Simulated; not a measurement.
Cubic perovskite PbTiO3 (cubic high-temperature phase) was calculated with PBE-D4 (PAW).

Run with plane-wave cutoff 520 eV, 8×8×8 k mesh, Fermi–Dirac smearing 0.01 eV, no spin polarisation, scalar-relativistic PAW data made under PBE.

Energies at three volumes about the minimum:

```
V (Å³/atom)  E − E_lowest (meV/atom)
-----------  -----------------------
12.020                          2.87
12.265                          0.00
12.510                          2.65
```

### Question
Fit a parabola by hand: where is the minimum, what lattice constant follows, and what is the bulk modulus?

### Answer
Slopes: (0.00 − 2.87)/(12.265 − 12.020) = -11.714 and (2.65 − 0.00)/(12.510 − 12.265) = 10.816 meV/Å³. Curvature E″ = 2 × (10.816 − (-11.714))/(12.510 − 12.020) = 91.959 meV/Å⁶. From the middle of the first interval, the slope vanishes at V0 = 12.1425 − (-11.714)/91.959 = 12.270 Å³/atom. B = V0 E″ = 12.270 × 91.959 meV/Å³ × 0.1602 GPa per meV/Å³ = 181 GPa. With 5 atoms in the cube, a = (5 × 12.270)^(1/3) = 3.944 Å. The full Birch–Murnaghan fit to all volumes gives V0 = 12.265 Å³/atom and B0 = 180 GPa.

Measured, for comparison: lattice constant a 3.93 Å (0 K, cubic phase extrapolated to 0 K; as tabulated in Bilc et al. (2008), arXiv:0805.0753).

Note: the relaxation could not lower the start's symmetry, so the cell can be a saddle point above a distorted one.
